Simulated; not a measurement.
Co on the Si site (Co_Si) in 4H silicon carbide (start: the Si(h) site; 96-site cell, 2×2×2 shifted sampling). Calculation: PBE, PAW (plane waves to 420 eV). Total energies of the localised charge states, counted from that of charge +1, and their image corrections (point charge with alignment); the host's valence-band maximum lies at 9.362 eV on the cells' energy zero and its gap is 2.23 eV.

```tsv
charge	moment (μB)	E − E(first) (eV)	correction (eV)
+1	0.0	0.000	0.199
0	1.0	10.363	0.000
−1	2.0	20.871	0.137
−2	3.0	31.530	0.606
```

**Question.** Derive the transition levels above the valence-band maximum and say which of them are thermodynamic.

**Answer.** A level is the Fermi energy at which two charges have equal formation energy: ε(q/q′) = [E(q′) + corr(q′) − E(q) − corr(q)] / (q − q′) − E_VBM.
ε(+1/0) = [(10.363 + 0.000) − (0.000 + 0.199)] / 1 − 9.362 = 0.80 eV
ε(0/−1) = [(20.871 + 0.137) − (10.363 + 0.000)] / 1 − 9.362 = 1.28 eV
ε(−1/−2) = [(31.530 + 0.606) − (20.871 + 0.137)] / 1 − 9.362 = 1.77 eV
Thermodynamic levels at least 0.1 eV inside the gap: (+1/0) at 0.80 eV; (0/−1) at 1.28 eV; (−1/−2) at 1.77 eV. They hold to tenths of an eV in this cell. Only the charges listed were compared. Flagged in the runs: a host whose relaxation on this sampling wasn't shown to rest.
